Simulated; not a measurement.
The parent structure is TiC in the rock salt structure (space group Fm-3m, No. 225).

```xyz
2
Lattice="0.0000 2.1639 2.1639 2.1639 0.0000 2.1639 2.1639 2.1639 0.0000" Properties=species:S:1:pos:R:3 pbc="T T T"
C      0.0000     0.0000     0.0000
Ti     2.1639     2.1639     2.1639
```

Method: r2SCAN, PAW, cutoff 500 eV, no spin-orbit coupling.

Before the change:

- Volume per atom: 10.13 Å³
- Band gap: zero

Perturbation: O takes the place of C on all its sites, then cell and atoms are relaxed.

Tabulated Pauling electronegativity and covalent radius: C 2.55, 0.76 Å; O 3.44, 0.66 Å.

Question: How does this affect the volume per atom?

Answer: The volume per atom shrinks by 0.49 Å³, from 10.13 Å³ to 9.64 Å³.

Question: What does the calculation give for the band gap after the change?

Answer: The band gap stays zero.

Whether these cells are dynamically stable was not tested. No Hubbard U is applied, and correlation can decide whether such a compound is a metal. All final runs are without spin polarisation.
